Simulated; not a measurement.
A set of cells, compared by their band gap.

Cell A: Al2O3 (corundum, R-3c), 10 atoms in the cell, k-point mesh 8×8×8 on the run's own vectors.
```yaml
crystal:
  lattice:
    - [-2.40428, 4.16434, 0.00000]
    - [-4.80856, 0.00000, 0.00000]
    - [-2.40428, 1.38811, 4.37496]
  atoms:
    - { symbol: Al, position: [0.85212, 0.85212, 0.44363] }
    - { symbol: Al, position: [0.14788, 0.14788, 0.55637] }
    - { symbol: Al, position: [0.64788, 0.64788, 0.05637] }
    - { symbol: Al, position: [0.35212, 0.35212, 0.94363] }
    - { symbol: O, position: [0.75000, 0.05617, 0.75000] }
    - { symbol: O, position: [0.25000, 0.94383, 0.25000] }
    - { symbol: O, position: [0.44383, 0.75000, 0.75000] }
    - { symbol: O, position: [0.55617, 0.25000, 0.25000] }
    - { symbol: O, position: [0.05617, 0.44383, 0.75000] }
    - { symbol: O, position: [0.94383, 0.55617, 0.25000] }
```

Cell B: Ga2O3 (corundum, R-3c), 10 atoms in the cell, k-point mesh 8×8×8 on the run's own vectors.
```
CELL_PARAMETERS angstrom
     -2.52883     4.38007     0.00000
     -5.05766     0.00000     0.00000
     -2.52883     1.46002     4.54083
ATOMIC_POSITIONS crystal
  Ga 0.14416 0.14416 0.56752
  Ga 0.85584 0.85584 0.43248
  Ga 0.35584 0.35584 0.93248
  Ga 0.64416 0.64416 0.06752
  O  0.94688 0.25000 0.25000
  O  0.05312 0.75000 0.75000
  O  0.55312 0.94688 0.25000
  O  0.44688 0.05312 0.75000
  O  0.25000 0.55312 0.25000
  O  0.75000 0.44688 0.75000
```

Cell C: Ga2O3 (C2/m), 10 atoms in the cell, k-point mesh 12×6×12 on the run's own vectors.
```xyz
10
Lattice="0.0000 3.0832 0.0000 -1.3979 0.0000 5.7086 6.2274 -1.5416 0.0064" Properties=species:S:1:pos:R:3 pbc="T T T"
Ga     3.2948     0.0000     3.9192
Ga     1.5348     1.5416     1.7959
Ga     4.8206     1.5416     1.1770
Ga     0.0089     0.0000     4.5381
O     -0.9895     1.5416     4.2434
O      5.8191     0.0000     1.4716
O      3.4552     1.5416     2.4913
O      1.3744     0.0000     3.2238
O      1.8840     0.0000     0.6256
O      2.9456     1.5416     5.0894
```

Computed with an electronic-structure code (plane waves, PAW), the program's default PAW set, cutoff 420 eV, 500 eV for r2SCAN. The structures are at rest with PBE; other levels are single points on them. HSE06 runs on coarser k-point meshes, its gaps mended by the PBE difference between the two meshes. Neutral cells; Fermi-Dirac smearing of at most 0.05 eV in the solids, energies taken to zero width. The lattices are those relaxed with PBE, so at other levels the solids can be strained, which adds to the spread. No structure search was made; lower ones may exist. The runs are scalar-relativistic, without spin-orbit coupling. A dispersion term ran beside these levels; it doesn't touch the electrons. Gaps are highest filled to lowest empty Kohn-Sham level on the run's k-point mesh, states of defects and surfaces included; edges off the mesh make the true gap smaller, and under 0.08 eV counts as none.

### Question
Predict the band gap (eV) of each cell with r2SCAN.

### Answer
| system | r2SCAN |
|---|---|
| A | 6.74 (direct) |
| B | 3.09 (indirect) |
| C | 2.65 (indirect) |

With r2SCAN the value is lowest for C and highest for A.

### Question
And at the other levels?

### Answer
```csv
system,PBE,HSE06
A,5.85 (direct),7.69
B,2.42 (indirect),4.14
C,2.01 (indirect),3.79
```

With PBE the value is lowest for C and highest for A. With HSE06 the value is lowest for C and highest for A.

The program is a code for electronic structure.
